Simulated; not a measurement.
Consider this model of amorphous IGZO (In$_{18}$Ga$_{18}$Zn$_{18}$O$_{72}$). The frame is taken from the quench, at a set temperature of 300 K (mean kinetic temperature of the stretch 314 K), run with the CHGNet potential and a short-range wall. O atoms were pushed apart under 1.9 Å during the dynamics, to hinder bonds among them. The volume is set by the preparation, not predicted. It is a model cell: composition and starting density were chosen by hand, and all elements were melted together. The stretch lasted under a few ps.

```
GaInZnO4
1.0
   11.60078     0.00000     0.00000
    0.00000    11.60078     0.00000
    0.00000     0.00000    11.60078
In Ga Zn O
18 18 18 72
Direct
  0.31370   0.24358   0.57844
  0.18100   0.92910   0.87529
  0.64854   0.29502   0.15113
  0.27299   0.03991   0.36564
  0.96223   0.96351   0.28200
  0.45268   0.54269   0.19068
  0.53452   0.70643   0.61309
  0.08937   0.98049   0.57957
  0.89712   0.09831   0.78736
  0.48287   0.26415   0.86440
  0.47791   0.91727   0.83613
  0.66599   0.95971   0.16127
  0.16309   0.15768   0.07704
  0.20894   0.74268   0.68408
  0.77730   0.43085   0.56389
  0.36795   0.29425   0.24670
  0.79402   0.33335   0.86721
  0.19655   0.78337   0.14370
  0.40767   0.08625   0.05749
  0.91253   0.82960   0.76693
  0.56777   0.94623   0.46592
  0.02770   0.38333   0.01753
  0.47990   0.81331   0.08365
  0.67405   0.74397   0.35429
  0.68235   0.07792   0.94283
  0.94244   0.65767   0.27487
  0.84170   0.21285   0.38004
  0.87797   0.73333   0.52974
  0.93737   0.91889   0.02708
  0.99144   0.27229   0.60867
  0.15485   0.76626   0.39049
  0.16490   0.21253   0.79910
  0.13312   0.60131   0.93981
  0.57899   0.50087   0.92997
  0.83350   0.00466   0.53946
  0.39923   0.75986   0.34547
  0.14723   0.48661   0.20920
  0.83757   0.44367   0.27630
  0.11108   0.28248   0.35394
  0.49345   0.41675   0.63164
  0.70183   0.76613   0.94244
  0.73075   0.62924   0.76203
  0.70981   0.62289   0.12713
  0.56922   0.20572   0.43649
  0.87601   0.16991   0.09534
  0.28526   0.39083   0.00160
  0.37040   0.97241   0.61610
  0.25501   0.48594   0.71018
  0.30974   0.49752   0.42733
  0.36690   0.65095   0.88677
  0.07303   0.51416   0.50380
  0.61814   0.12194   0.66911
  0.98243   0.53249   0.73367
  0.59916   0.49714   0.39250
  0.79393   0.69595   0.25853
  0.50521   0.42535   0.79368
  0.32831   0.21965   0.76589
  0.51260   0.09631   0.92159
  0.31105   0.89088   0.75796
  0.83809   0.06039   0.37738
  0.14250   0.28384   0.65619
  0.04371   0.78775   0.25907
  0.46456   0.81923   0.48295
  0.00100   0.66593   0.43556
  0.72706   0.27159   0.48046
  0.44927   0.05832   0.43751
  0.60252   0.54091   0.56783
  0.69815   0.12632   0.09774
  0.97647   0.26394   0.43909
  0.48462   0.96390   0.14656
  0.76745   0.52125   0.41231
  0.70241   0.16554   0.80756
  0.41714   0.25217   0.05211
  0.95229   0.51566   0.20015
  0.84901   0.90664   0.15302
  0.08833   0.02069   0.39750
  0.53910   0.22752   0.27779
  0.70449   0.59531   0.95094
  0.25720   0.22496   0.39566
  0.06353   0.86239   0.72310
  0.15569   0.29748   0.94058
  0.24865   0.06931   0.56937
  0.88416   0.31644   0.01688
  0.09160   0.88458   0.02970
  0.29589   0.12568   0.20021
  0.61837   0.74545   0.77784
  0.64263   0.89877   0.33342
  0.78150   0.46752   0.74664
  0.14835   0.45771   0.37400
  0.64075   0.35025   0.95808
  0.00794   0.07757   0.14031
  0.09657   0.32692   0.15585
  0.33381   0.42622   0.57467
  0.12132   0.58256   0.65214
  0.37258   0.72533   0.17967
  0.31425   0.44330   0.15813
  0.82520   0.28513   0.23811
  0.39602   0.80597   0.95317
  0.81321   0.95022   0.70667
  0.15020   0.61946   0.09666
  0.94844   0.10644   0.59932
  0.68011   0.06725   0.52516
  0.44762   0.43285   0.34306
  0.19364   0.72623   0.87410
  0.93041   0.27345   0.76697
  0.27614   0.65564   0.40755
  0.50875   0.24503   0.59873
  0.47365   0.57091   0.01543
  0.38012   0.65729   0.69765
  0.25669   0.51620   0.88843
  0.53793   0.65672   0.32032
  0.00647   0.50629   0.90541
  0.63039   0.77973   0.11143
  0.87408   0.68814   0.69419
  0.93018   0.87548   0.49374
  0.64776   0.47797   0.18914
  0.53115   0.96908   0.67094
  0.70946   0.75726   0.50930
  0.88025   0.80293   0.91936
  0.86084   0.05262   0.95438
  0.27109   0.86929   0.29912
  0.18805   0.84227   0.52752
  0.26865   0.04803   0.98714
  0.96117   0.43613   0.59927
  0.08315   0.08287   0.81786
  0.64668   0.92234   0.92967
```

Computed with PBE, scalar-relativistic without spin-orbit coupling (plane waves to 420 eV, PAW). Sampling: the zone centre alone; Fermi-Dirac width 0.02 eV; no spin polarisation.

### Question
What static pressure (without the ions' kinetic part) does the frame have on this sampling and cutoff?

### Answer
3.89 GPa

### Question
Give the forces on the atoms.

### Answer

| atom | Fx | Fy | Fz |
|---|---|---|---|
| In1 | 0.08 | -1.15 | -0.04 |
| In2 | -0.41 | -0.18 | 0.16 |
| In3 | -0.05 | 0.73 | 0.27 |
| In4 | 0.08 | 0.58 | 0.66 |
| In5 | 0.34 | 0.72 | 1.30 |
| In6 | 1.50 | 1.46 | -0.03 |
| In7 | 0.55 | -0.10 | 0.81 |
| In8 | -0.71 | 0.84 | -0.67 |
| In9 | 0.21 | -0.74 | -1.02 |
| In10 | -0.75 | -0.49 | 0.01 |
| In11 | 1.67 | -0.15 | -0.30 |
| In12 | 0.99 | -0.96 | 1.17 |
| In13 | -1.46 | -0.11 | 1.17 |
| In14 | 0.79 | -0.07 | -0.35 |
| In15 | -0.66 | -0.21 | 0.44 |
| In16 | 0.54 | -2.03 | 0.75 |
| In17 | -0.27 | 0.77 | -1.24 |
| In18 | -0.04 | 0.82 | -0.67 |
| Ga19 | 0.28 | -0.15 | 1.07 |
| Ga20 | -0.95 | 0.60 | -0.14 |
| Ga21 | -0.07 | 2.32 | 0.60 |
| Ga22 | -0.95 | -0.15 | -0.41 |
| Ga23 | -0.88 | -0.53 | 0.74 |
| Ga24 | 0.37 | -0.40 | -0.29 |
| Ga25 | 0.04 | -1.05 | -1.09 |
| Ga26 | 1.02 | -0.31 | 0.31 |
| Ga27 | -1.01 | 0.71 | 0.34 |
| Ga28 | -1.02 | -0.32 | 0.28 |
| Ga29 | -0.64 | 0.23 | -1.37 |
| Ga30 | -0.28 | -0.19 | -0.52 |
| Ga31 | -0.45 | 0.41 | 1.27 |
| Ga32 | 1.51 | 0.87 | -0.33 |
| Ga33 | -1.42 | 0.10 | 0.40 |
| Ga34 | 0.63 | -1.00 | -1.18 |
| Ga35 | -0.87 | -0.37 | -0.37 |
| Ga36 | -0.80 | -0.71 | 0.09 |
| Zn37 | -0.54 | 0.52 | -0.07 |
| Zn38 | -1.31 | -0.28 | 0.93 |
| Zn39 | -0.20 | 0.44 | -0.12 |
| Zn40 | 1.09 | 0.51 | -0.75 |
| Zn41 | 0.44 | 0.71 | -0.55 |
| Zn42 | -0.21 | -1.00 | 0.22 |
| Zn43 | 0.08 | -0.24 | -0.20 |
| Zn44 | 0.00 | -0.34 | 0.77 |
| Zn45 | 0.35 | -0.11 | 0.47 |
| Zn46 | 0.79 | 0.06 | -0.19 |
| Zn47 | 0.30 | 0.33 | -0.31 |
| Zn48 | 0.29 | 0.41 | 0.32 |
| Zn49 | 0.06 | -0.40 | -0.14 |
| Zn50 | 0.38 | 0.28 | -0.54 |
| Zn51 | -0.44 | 0.57 | -0.32 |
| Zn52 | -0.56 | -0.24 | -0.25 |
| Zn53 | -0.94 | -0.11 | 0.96 |
| Zn54 | 0.11 | 0.23 | 0.11 |
| O55 | -0.85 | 0.23 | -0.29 |
| O56 | 0.10 | 0.85 | 1.56 |
| O57 | -0.20 | 0.17 | 0.84 |
| O58 | -0.52 | -0.67 | 0.03 |
| O59 | -0.03 | 0.63 | -0.70 |
| O60 | 0.23 | -1.45 | -0.76 |
| O61 | 0.10 | 0.34 | 0.02 |
| O62 | 1.00 | -0.25 | 0.15 |
| O63 | -0.06 | -0.11 | 0.38 |
| O64 | -0.53 | -0.77 | 0.21 |
| O65 | 0.55 | 1.32 | 0.22 |
| O66 | 0.17 | -0.61 | 0.01 |
| O67 | -0.86 | -1.08 | 0.23 |
| O68 | 0.11 | 0.30 | -0.23 |
| O69 | 0.61 | 0.96 | 0.63 |
| O70 | -0.81 | 0.79 | -0.95 |
| O71 | 0.45 | -0.35 | -0.79 |
| O72 | 0.58 | 0.67 | 0.10 |
| O73 | -0.22 | 1.10 | -0.48 |
| O74 | 1.52 | 1.71 | -0.47 |
| O75 | -1.18 | 0.00 | 0.95 |
| O76 | 0.73 | 0.07 | -0.96 |
| O77 | 0.05 | 0.14 | -0.90 |
| O78 | 0.91 | 0.24 | 0.23 |
| O79 | 0.97 | 1.22 | -0.09 |
| O80 | -0.08 | 0.26 | 0.63 |
| O81 | -0.38 | -0.52 | 0.20 |
| O82 | 0.04 | 0.04 | 0.12 |
| O83 | 0.42 | 0.15 | -0.07 |
| O84 | 0.86 | -0.24 | 0.00 |
| O85 | 0.26 | 0.09 | -0.62 |
| O86 | -0.77 | -0.43 | -0.72 |
| O87 | 0.03 | 0.10 | -0.72 |
| O88 | -0.29 | 0.46 | -0.39 |
| O89 | 0.50 | -0.69 | -0.42 |
| O90 | -0.79 | -0.40 | 1.38 |
| O91 | 0.56 | 0.54 | -0.27 |
| O92 | 0.33 | -0.30 | -0.03 |
| O93 | -0.18 | 0.05 | 0.66 |
| O94 | 1.05 | 0.19 | 0.50 |
| O95 | 0.81 | -0.41 | -0.21 |
| O96 | -1.61 | -0.69 | -0.40 |
| O97 | -0.91 | -0.76 | -0.41 |
| O98 | 0.33 | 0.28 | 0.07 |
| O99 | 1.11 | -0.27 | -0.03 |
| O100 | -0.16 | -0.58 | 0.40 |
| O101 | 0.39 | 0.10 | 0.78 |
| O102 | -0.57 | -1.90 | -0.10 |
| O103 | -0.14 | 0.86 | 0.69 |
| O104 | -0.16 | 1.11 | -0.75 |
| O105 | 0.25 | -0.26 | -0.37 |
| O106 | 0.52 | 1.42 | -0.96 |
| O107 | -0.25 | 0.38 | -0.16 |
| O108 | -1.14 | 0.46 | -0.38 |
| O109 | -0.87 | -0.31 | 0.67 |
| O110 | 1.29 | -1.85 | -1.02 |
| O111 | -0.01 | 0.42 | 0.47 |
| O112 | 0.46 | 0.08 | 0.50 |
| O113 | 0.29 | -0.71 | -0.04 |
| O114 | 1.04 | -0.08 | -1.24 |
| O115 | -0.46 | 1.17 | 0.30 |
| O116 | -0.49 | -0.36 | 0.13 |
| O117 | -0.73 | -0.05 | -0.04 |
| O118 | 0.76 | -0.36 | 0.30 |
| O119 | 0.06 | 0.15 | 0.38 |
| O120 | -0.13 | -0.08 | 0.35 |
| O121 | -0.36 | -0.69 | 0.39 |
| O122 | 0.59 | -1.45 | 0.03 |
| O123 | 0.32 | -0.46 | -0.84 |
| O124 | -0.79 | -0.42 | -0.74 |
| O125 | 0.13 | -1.05 | 0.41 |
| O126 | -0.53 | 0.45 | 0.47 |
(forces in eV/Å)
